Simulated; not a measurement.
Consider the formation energy of V_Cu in Cu (fcc, Fm-3m). Reaction: 31 Cu (fcc) → cell A.

A: a supercell of 32 sites of Cu (fcc, Fm-3m) with one empty Cu site amid 12 Cu; spin state with PBE: run without spin.

The program with PAW potentials; structures come from PBE relaxations, nuclei static, no net charge. The program runs with its PAW set soft_1. Other levels take these structures. The lattices are those relaxed with PBE, so at the other levels the copper is strained. LDA, PBEsol and r2SCAN prefer a shorter lattice, and the stretch raises their vacancy energies; RPBE prefers a longer one, and the squeeze lowers its value. Much of the spread can come from this, so the differences from the measured value aren't those of each level at its own lattice. Larger cells are relaxed from a start prepared with the learned potential CHGNet, on a coarser mesh till forces fall under 0.03 eV/Å, which some starts already meet. A dispersion term was computed beside PBE (D3(BJ)) and r2SCAN (D4) and is taken off here. Mesh and cell size may move defect energies by 0.1 eV or more. Cell A has symmetry Pm-3m within 0.02 Å and got no random move, so less symmetric positions, which may lie lower, weren't tried.

Measured vacancy formation enthalpy: 1.35 eV (midpoint of the printed range; sources disagree; as tabulated in arXiv:mtrl-th/9602003). It comes from high temperatures and an isolated vacancy, so it sets the scale and ranks no level.

Task: What do the levels (PBE, LDA, PBEsol, RPBE, r2SCAN) give beside the measured value?

Result: 
```tsv
Method	computed (eV)	computed less measured
PBE	1.12	-0.23
LDA	1.65	0.30
PBEsol	1.50	0.15
RPBE	0.94	-0.41
r2SCAN	1.35	0.00
```

The levels shown span 0.71 eV, from RPBE (0.94) to LDA (1.65).
